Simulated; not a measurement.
Defect migration in KBr (Fm-3m): interstitial H, charge state +1. All values below come from PBE, PAW (plane waves to 420 eV).

Settings: 64 host sites, the relaxed PBE lattice, the Γ point alone, smearing 0.01 eV, spin-restricted, no image-charge correction. Static, classical nuclei. The charge state is imposed; whether it is stable for some Fermi level was not computed. Sites that were not tried may lie lower.

Barriers: single points on a 2×2×2 k-point mesh shifted by half a step at the bands' geometries.

Relaxed starting cell (atoms counted from 1):

```
CELL_PARAMETERS angstrom
     13.40156     0.00000     0.00000
      0.00000    13.40156     0.00000
      0.00000     0.00000    13.40156
ATOMIC_POSITIONS crystal
  K  0.99796 0.00005 0.00137
  K  0.99401 0.00007 0.50374
  K  0.00117 0.50006 0.99880
  K  0.99812 0.50005 0.49961
  K  0.52564 0.00009 0.97114
  K  0.49644 0.00008 0.49930
  K  0.50300 0.50009 0.99418
  K  0.49895 0.50008 0.49589
  Br 0.28278 0.99997 0.03084
  Br 0.24801 0.00008 0.50684
  Br 0.25234 0.50008 0.00072
  Br 0.24908 0.50007 0.50008
  Br 0.75851 0.00009 0.99636
  Br 0.74359 0.00008 0.49190
  Br 0.75175 0.50008 0.99753
  Br 0.74803 0.50008 0.49654
  K  0.99506 0.25232 0.24983
  K  0.00092 0.25111 0.74930
  K  0.99500 0.74782 0.24983
  K  0.00088 0.74899 0.74929
  K  0.49527 0.25839 0.24353
  K  0.50147 0.25233 0.74332
  K  0.49523 0.74176 0.24353
  K  0.50143 0.74782 0.74330
  Br 0.24643 0.24659 0.25053
  Br 0.25171 0.24697 0.75358
  Br 0.24639 0.75355 0.25054
  Br 0.25167 0.75314 0.75356
  Br 0.74330 0.24690 0.24592
  Br 0.75069 0.24852 0.74698
  Br 0.74325 0.75327 0.24591
  Br 0.75065 0.75163 0.74697
  K  0.22288 0.00010 0.27378
  K  0.25303 0.00005 0.74620
  K  0.24580 0.50009 0.25134
  K  0.25031 0.50006 0.74953
  K  0.75108 0.00008 0.24477
  K  0.75541 0.00008 0.74233
  K  0.74753 0.50008 0.24746
  K  0.75114 0.50007 0.74658
  Br 0.98997 0.00007 0.24982
  Br 0.00587 0.00005 0.75417
  Br 0.99700 0.50007 0.24867
  Br 0.00117 0.50006 0.74966
  Br 0.46504 0.00001 0.21316
  Br 0.50147 0.00008 0.73831
  Br 0.49638 0.50008 0.24477
  Br 0.50020 0.50007 0.74536
  K  0.25344 0.25825 0.00166
  K  0.24784 0.25232 0.50192
  K  0.25339 0.74189 0.00164
  K  0.24780 0.74783 0.50192
  K  0.75366 0.25232 0.99622
  K  0.74839 0.25113 0.49675
  K  0.75363 0.74784 0.99622
  K  0.74836 0.74902 0.49675
  Br 0.00536 0.24698 0.00007
  Br 0.99859 0.24850 0.49907
  Br 0.00530 0.75311 0.00007
  Br 0.99855 0.75162 0.49907
  Br 0.50227 0.24654 0.99471
  Br 0.49756 0.24691 0.49158
  Br 0.50224 0.75360 0.99470
  Br 0.49752 0.75324 0.49157
  H  0.37397 0.00007 0.12227
```
Cell charge +1.

End state 1 differs by these moves (Å; atoms that move under 0.08 Å are left out):

```csv
atom,element,Δx,Δy,Δz
1,K,-0.08,-0.04,0.01
5,K,-0.23,-0.04,0.41
6,K,0.09,0.03,0.04
9,Br,-0.44,-0.43,0.00
11,Br,-0.03,-0.11,-0.06
12,Br,0.02,0.09,-0.11
13,Br,-0.11,-0.03,0.06
14,Br,0.09,0.02,0.11
19,K,-0.04,0.10,-0.08
20,K,-0.04,0.00,-0.08
21,K,0.10,-0.04,0.09
22,K,0.00,-0.04,0.08
23,K,0.18,0.18,0.00
25,Br,0.05,0.19,-0.01
27,Br,0.05,0.43,-0.49
28,Br,-0.02,-0.05,-0.20
29,Br,0.10,0.09,0.04
31,Br,0.10,0.01,-0.01
33,K,0.37,0.37,0.00
35,K,0.06,0.00,-0.09
36,K,0.00,-0.07,-0.10
37,K,-0.01,0.06,0.09
38,K,-0.07,0.00,0.10
41,Br,0.19,0.06,0.01
43,Br,0.09,0.10,-0.04
45,Br,0.43,0.06,0.50
46,Br,-0.06,-0.02,0.21
47,Br,0.01,0.10,0.02
49,K,-0.04,-0.07,0.00
51,K,-0.04,-0.22,-0.40
52,K,0.04,0.08,-0.03
59,Br,-0.02,-0.06,-0.07
60,Br,0.07,0.02,-0.10
61,Br,-0.07,-0.02,0.07
62,Br,0.02,0.07,0.10
63,Br,-0.07,-0.07,0.00
65,H,-1.66,-1.65,0.00
```

Q: What forward and backward barriers to end state 1 does PBE, PAW give?

A: forward 0.34 eV, backward 0.34 eV; at the saddle point atom 65 has neighbours Br at 1.47 Å. The check of the saddle point's order was inconclusive, and it lies on a symmetry element of the cell, where a band can be held.
